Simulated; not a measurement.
```yaml
crystal:
  lattice:
    - [5.64696, -0.00004, -0.04373]
    - [-0.00005, 5.64710, -0.01250]
    - [-1.24688, 0.22187, 27.20237]
  atoms:
    - { symbol: C, position: [0.80754, 0.61356, 0.06637] }
    - { symbol: C, position: [0.39947, 0.79943, 0.06714] }
    - { symbol: C, position: [0.59259, 0.19455, 0.06354] }
    - { symbol: C, position: [0.20369, 0.40457, 0.06373] }
    - { symbol: C, position: [0.99101, 0.98593, 0.06606] }
    - { symbol: C, position: [0.62427, 0.76666, 0.03667] }
    - { symbol: C, position: [0.16032, 0.83364, 0.03651] }
    - { symbol: C, position: [0.38861, 0.29983, 0.03041] }
    - { symbol: C, position: [0.02736, 0.57269, 0.03599] }
    - { symbol: C, position: [0.75522, 0.02788, 0.03569] }
    - { symbol: C, position: [0.91556, 0.29770, 0.13015] }
    - { symbol: C, position: [0.52078, 0.49521, 0.13140] }
    - { symbol: C, position: [0.71306, 0.89953, 0.13270] }
    - { symbol: C, position: [0.31125, 0.10023, 0.13136] }
    - { symbol: C, position: [0.11990, 0.69621, 0.13273] }
    - { symbol: C, position: [0.71101, 0.39856, 0.09628] }
    - { symbol: C, position: [0.31800, 0.59417, 0.09965] }
    - { symbol: C, position: [0.49781, 0.00304, 0.09959] }
    - { symbol: C, position: [0.10259, 0.19877, 0.09629] }
    - { symbol: C, position: [0.90878, 0.79877, 0.10231] }
    - { symbol: C, position: [0.83362, 0.59534, 0.19736] }
    - { symbol: C, position: [0.43321, 0.79595, 0.19755] }
    - { symbol: C, position: [0.63273, 0.19634, 0.19732] }
    - { symbol: C, position: [0.23335, 0.39545, 0.19731] }
    - { symbol: C, position: [0.03260, 0.99655, 0.19736] }
    - { symbol: C, position: [0.62494, 0.69614, 0.16482] }
    - { symbol: C, position: [0.22460, 0.89757, 0.16483] }
    - { symbol: C, position: [0.42452, 0.29678, 0.16433] }
    - { symbol: C, position: [0.02570, 0.49499, 0.16436] }
    - { symbol: C, position: [0.82337, 0.09871, 0.16438] }
    - { symbol: C, position: [0.94990, 0.29412, 0.26303] }
    - { symbol: C, position: [0.54983, 0.49422, 0.26304] }
    - { symbol: C, position: [0.75037, 0.89394, 0.26308] }
    - { symbol: C, position: [0.35024, 0.09395, 0.26307] }
    - { symbol: C, position: [0.15002, 0.69417, 0.26306] }
    - { symbol: C, position: [0.74122, 0.39511, 0.23020] }
    - { symbol: C, position: [0.34105, 0.59510, 0.23023] }
    - { symbol: C, position: [0.54221, 0.99487, 0.23026] }
    - { symbol: C, position: [0.14182, 0.19486, 0.23021] }
    - { symbol: C, position: [0.94167, 0.79502, 0.23019] }
    - { symbol: C, position: [0.86697, 0.59220, 0.32876] }
    - { symbol: C, position: [0.46758, 0.79213, 0.32872] }
    - { symbol: C, position: [0.66683, 0.19236, 0.32874] }
    - { symbol: C, position: [0.26642, 0.39236, 0.32869] }
    - { symbol: C, position: [0.06741, 0.99212, 0.32876] }
    - { symbol: C, position: [0.65861, 0.69305, 0.29590] }
    - { symbol: C, position: [0.25881, 0.89300, 0.29591] }
    - { symbol: C, position: [0.45840, 0.29328, 0.29589] }
    - { symbol: C, position: [0.05826, 0.49328, 0.29587] }
    - { symbol: C, position: [0.85873, 0.09310, 0.29592] }
    - { symbol: C, position: [0.98529, 0.28852, 0.39458] }
    - { symbol: C, position: [0.58402, 0.48964, 0.39412] }
    - { symbol: C, position: [0.78296, 0.89224, 0.39460] }
    - { symbol: C, position: [0.38412, 0.09045, 0.39463] }
    - { symbol: C, position: [0.18368, 0.69109, 0.39414] }
    - { symbol: C, position: [0.77605, 0.39067, 0.36159] }
    - { symbol: C, position: [0.37542, 0.59127, 0.36141] }
    - { symbol: C, position: [0.57529, 0.99178, 0.36165] }
    - { symbol: C, position: [0.17591, 0.19089, 0.36164] }
    - { symbol: C, position: [0.97501, 0.79187, 0.36160] }
    - { symbol: C, position: [0.89978, 0.58843, 0.45663] }
    - { symbol: C, position: [0.49059, 0.79303, 0.45929] }
    - { symbol: C, position: [0.70605, 0.18844, 0.46266] }
    - { symbol: C, position: [0.31095, 0.38419, 0.45939] }
    - { symbol: C, position: [0.09771, 0.98871, 0.46269] }
    - { symbol: C, position: [0.68871, 0.69096, 0.42622] }
    - { symbol: C, position: [0.28784, 0.89203, 0.42756] }
    - { symbol: C, position: [0.49741, 0.28700, 0.42760] }
    - { symbol: C, position: [0.09560, 0.48769, 0.42626] }
    - { symbol: C, position: [0.89314, 0.08956, 0.42881] }
    - { symbol: C, position: [0.05353, 0.35960, 0.52324] }
    - { symbol: C, position: [0.64843, 0.55398, 0.52252] }
    - { symbol: C, position: [0.78122, 0.81450, 0.52290] }
    - { symbol: C, position: [0.42045, 0.08733, 0.52860] }
    - { symbol: C, position: [0.18408, 0.62046, 0.52224] }
    - { symbol: C, position: [0.81769, 0.40128, 0.49291] }
    - { symbol: C, position: [0.40919, 0.58785, 0.49185] }
    - { symbol: C, position: [0.60495, 0.98258, 0.49517] }
    - { symbol: C, position: [0.21622, 0.19277, 0.49546] }
    - { symbol: C, position: [0.00101, 0.77368, 0.49256] }
    - { symbol: Al, position: [0.72095, 0.08731, 0.66531] }
    - { symbol: Al, position: [0.23929, 0.04736, 0.66492] }
    - { symbol: Al, position: [0.76248, 0.57480, 0.66664] }
    - { symbol: Al, position: [0.27904, 0.55432, 0.66290] }
    - { symbol: Al, position: [0.53921, 0.33665, 0.57849] }
    - { symbol: Al, position: [0.01933, 0.31816, 0.59600] }
    - { symbol: Al, position: [0.34499, 0.82517, 0.57685] }
    - { symbol: Al, position: [0.88296, 0.84475, 0.59390] }
    - { symbol: Al, position: [0.79951, 0.06717, 0.81988] }
    - { symbol: Al, position: [0.30154, 0.07057, 0.81720] }
    - { symbol: Al, position: [0.79094, 0.56911, 0.81868] }
    - { symbol: Al, position: [0.28656, 0.56962, 0.81690] }
    - { symbol: Al, position: [0.51550, 0.31722, 0.74209] }
    - { symbol: Al, position: [0.01843, 0.31991, 0.73933] }
    - { symbol: Al, position: [0.53059, 0.81830, 0.74236] }
    - { symbol: Al, position: [0.02665, 0.81825, 0.74070] }
    - { symbol: Al, position: [0.79542, 0.07259, 0.96321] }
    - { symbol: Al, position: [0.27444, 0.04917, 0.98056] }
    - { symbol: Al, position: [0.92440, 0.54797, 0.96492] }
    - { symbol: Al, position: [0.46236, 0.56133, 0.98193] }
    - { symbol: Al, position: [0.57509, 0.33917, 0.89408] }
    - { symbol: Al, position: [0.09393, 0.30221, 0.89423] }
    - { symbol: Al, position: [0.54132, 0.83247, 0.89614] }
    - { symbol: Al, position: [0.05811, 0.81355, 0.89267] }
```

The first 80 atoms are the substrate (C-dia), the rest the film (Al).

Method: PBE (plane waves to 420 eV, PAW). Scalar-relativistic, without spin–orbit coupling; the runs are not spin-polarised; PBE gaps are too small against experiment. Its k-point mesh 5×5×1, Fermi–Dirac width 0.05 eV.

Q: Describe the bonding at the interfaces and give the barriers.

A: A periodic stack without vacuum, fcc Al (0 0 1) on diamond (0 0 1) (film strained to the substrate, faces as cut): substrate slab C80, film Al24, surface cells [[-3, -1], [-1, -2]] and [[2, 0], [2, 2]], film strained by -1.2 and -1.2 %, faces C/C and Al/Al as cut (like faces can put a slab off its formula).
| Property | Value |
|---|---|
| interface area | 31.9 Å² |
| period | 27.19 Å |
| gaps between the outermost planes at the two interfaces | 1.31 and 1.32 Å |
| Al–C contacts across the interfaces within 1.22 times the sum of covalent radii | 12, mean 2.04 Å |
| hole barrier (PBE) | 0.06 eV |
| electron barrier (PBE) | 4.06 eV |
